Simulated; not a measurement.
**GeTe, response to strain and stress**

Consider GeTe (space group R3m, No. 160; layered).

```
CELL_PARAMETERS angstrom
      2.09351     1.20869     3.68680
     -2.09351     1.20869     3.68680
      0.00000    -2.41737     3.68680
ATOMIC_POSITIONS crystal
  Ge 0.23184 0.23184 0.23184
  Te 0.76816 0.76816 0.76816
```

Cartesian axes are those of the cell as printed.

Strains are applied to the cell and any free atomic positions relax; under stress the whole cell relaxes.

The values are results of DFT with r2SCAN, PAW potentials and a 500 eV plane-wave cutoff, spin-orbit coupling left out, not measurements.

Candidates:
(a) uniaxial stress, 2 GPa tension along x
(b) isotropic strain −3.39 %
(c) uniaxial stress, 5 GPa compression along z

Notes on the quantities. energy relative to the base: free energy F.

### Question
Order them by energy relative to the base, highest first.

### Answer
(c) uniaxial stress, 5 GPa compression along z (+49 meV/atom), (b) isotropic strain −3.39 % (+37 meV/atom), (a) uniaxial stress, 2 GPa tension along x (+5.2 meV/atom)

The mesh was chosen for an insulator and is coarse for the gapless case. Beyond what the load breaks, stability against distortions was not tested. All final runs are without spin polarisation. No dispersion term is included, though the crystal is made of layers, chains or molecules, so its spacings can come out too wide.
